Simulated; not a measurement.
Consider SiO2 in the CdI2 type structure (space group P-3m1, No. 164; a = 2.670 Å, c = 4.542 Å; a hypothetical phase, not in the database extracts checked; layered, stacked along the Cartesian z axis).

Computed with r2SCAN+rVV10 (PAW; 500 eV plane waves; no SOC).

Before the change:

The lattice parameter a is 2.670 Å. The band gap is 7.21 eV and the electron mass is 0.71 mₑ along c, 0.38 mₑ across (at Γ).

It is then changed as follows: Sn takes the place of Si on all its sites, then cell and atoms are relaxed.

How does this affect the lattice parameter a, band gap and electron mass?

The lattice parameter a grows by 0.5173 Å to 3.188 Å; the band gap decreases by 4.69 eV (7.21 eV → 2.52 eV); the electron mass changes from 0.71 mₑ along c, 0.38 mₑ across (at Γ) to 0.37 mₑ along c, 0.26 mₑ across (at Γ).

Masses are band curvatures over ±0.01 Å⁻¹ around the edge. Whether these cells are dynamically stable was not tested. As relaxed here, SnO2 is a hypothetical phase, not in the database extracts checked. SnO2 keeps the space group P-3m1 and the sixfold coordination of the metal, but its c/a ratio is markedly lower than that of SiO2, as c shrinks slightly to 4.489 Å while a grows.
